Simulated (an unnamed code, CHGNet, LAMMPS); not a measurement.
## Ladder of methods for the equilibrium lattice constant a of α-quartz-type GeO2 (metastable phase)

Reference value: 4.987 Å (measured, temperature not stated, no zero-point or thermal correction; as tabulated in Saito and Ono (2011), arXiv:1008.4998).

```json
[
 {"level (code)": "ionic model pedone2006 (rigid ions, LAMMPS)", "value (Å)": "5.386", "difference (%)": "+8.00"},
 {"level (code)": "CHGNet-r²SCAN", "value (Å)": "4.945", "difference (%)": "-0.84"},
 {"level (code)": "LDA (unnamed code)", "value (Å)": "4.890", "difference (%)": "-1.95"},
 {"level (code)": "PBE (unnamed code)", "value (Å)": "5.092", "difference (%)": "+2.11"},
 {"level (code)": "PBEsol (unnamed code)", "value (Å)": "4.990", "difference (%)": "+0.06"},
 {"level (code)": "PBE-D4 (unnamed code)", "value (Å)": "4.970", "difference (%)": "-0.34"},
 {"level (code)": "rVV10 (unnamed code)", "value (Å)": "4.983", "difference (%)": "-0.08"},
 {"level (code)": "r²SCAN+rVV10 (unnamed code)", "value (Å)": "4.924", "difference (%)": "-1.26"},
 {"level (code)": "PBE0 (unnamed code)", "value (Å)": "5.060", "difference (%)": "+1.46"}
]
```

The reference's temperature isn't stated, so close values are not ranked against it. Off by more than 1.25 %, or 1.75 % on the side where a correction would as a rule narrow the miss (bounds picked here): ionic model pedone2006 (+8.00 %), PBE (+2.11 %), LDA (-1.95 %), PBE0 (+1.46 %).

The reference isn't brought to a static lattice, while the calculations are for one, so the differences are not the levels' errors alone.  Cutoffs and k meshes differ between the levels. The unnamed code's density-functional and Hartree–Fock values are scalar-relativistic unless marked +SOC, with PAW data made under PBE.

Empirical potentials (ionic model pedone2006) are fitted to chosen data: where that held the value shown, agreement is built in, and what lay outside the fit can be far off. Machine-learned potentials (CHGNet-r²SCAN) are trained on DFT data: a solid inside that data is no test of them.

Differences are worked out from the printed values.

The unnamed code is a first-principles code.
